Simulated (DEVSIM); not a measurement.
System: TiN/SiO2/p-InP capacitor, at 300 K.

Layer 1 from the left is SiO2, thickness (nm) 15.0. Layer 2 from the left is InP, thickness (nm) 7700, Na (cm⁻³) 6.5e15.

Metal gate on the left, work function 4.7 eV. Fixed charge at the semiconductor interface 0 cm⁻² (in units of +e); interface traps 4.5e12 cm⁻² eV⁻¹, uniform in energy, neutral level at 0.5 of the gap above the valence band.

This is a model device: material constants are rounded textbook-type values typed into the input, and sizes, dopings and lifetimes were drawn at random. Values at 300 K.

SiO2: gap (eV) 9, affinity (eV) 0.9, permittivity 3.9. InP: gap (eV) 1.344, affinity (eV) 4.38, permittivity 12.5, Nc (cm⁻³) 5.7e17, Nv (cm⁻³) 1.1e19.

Model (solved in DEVSIM): 1D Poisson equation in equilibrium, Boltzmann statistics, complete ionisation; no quantum confinement or tunnelling. Metal contacts follow the ideal Schottky-Mott rule: no Fermi-level pinning, no interface dipoles.

Task: What does the simulation give for the flat-band voltage, the minimum of the low-frequency capacitance?

Result: flat-band voltage -2.33 V; minimum of the low-frequency capacitance 0.176 μF/cm².
